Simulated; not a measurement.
For BN (R3m, No. 160, 2 atoms in the cell; start mp-13150; rhombohedral BN, with flat layers stacked along c), r²SCAN (plane waves, PAW) gives:

```
Property                            Value
-------------------------------  --------
lattice parameter a               2.501 Å
lattice parameter c              10.290 Å
band gap at the PBE-D3(BJ) cell   4.67 eV
```

Q: What does HSE06 (plane waves, PAW) give for the same quantities?

A: 
- lattice constant a: 2.495 Å (decreases by 0.2 %)
- lattice parameter c: 12.139 Å (increases by 18 %)
- band gap at the PBE-D3(BJ) cell: 5.43 eV (goes up by 0.76 eV)

Changes are worked out from the printed values.

Both levels were run without a dispersion correction. HSE06 alone lacks the long-range dispersion that holds the layers together, so its c is far too long and no guide to the real layer spacing.

Unless a cell is named, each level is at its own relaxed cell (r²SCAN 9.29, HSE06 10.91 Å³/atom).

Density-functional gaps are differences of (generalised) Kohn–Sham levels.

Caveats: the relaxation could not lower the start's symmetry, so the cell can be a saddle point above a distorted one (r²SCAN, HSE06). The program's density-functional and Hartree–Fock values are scalar-relativistic unless marked +SOC, with PAW data made under PBE.

A start named mp-… is a Materials Project structure, which need not be a measured phase.
